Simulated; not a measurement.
# One structure in several materials: (111) film, 5 layers, bare

The numbers are results of PBE (plane waves to 420 eV, PAW), not measurements.

Model cells with vacuum, each cut from its own PBE crystal and relaxed in the symmetry of the start; in-plane lattice held, smallest surface cell. Spin was allowed only where a name says so.

Scalar-relativistic, no spin-orbit coupling.

```tsv
material	work function (eV)
Au (fcc)	…
Al (fcc)	4.09
Pb (fcc)	3.58
Ir (fcc)	5.52
Rh (fcc)	…
Ca (fcc)	2.95
Cu (fcc)	4.82
```

Q: Complete the blanks.

A: 
- Au (fcc), work function (eV): 5.20
- Rh (fcc), work function (eV): 5.16
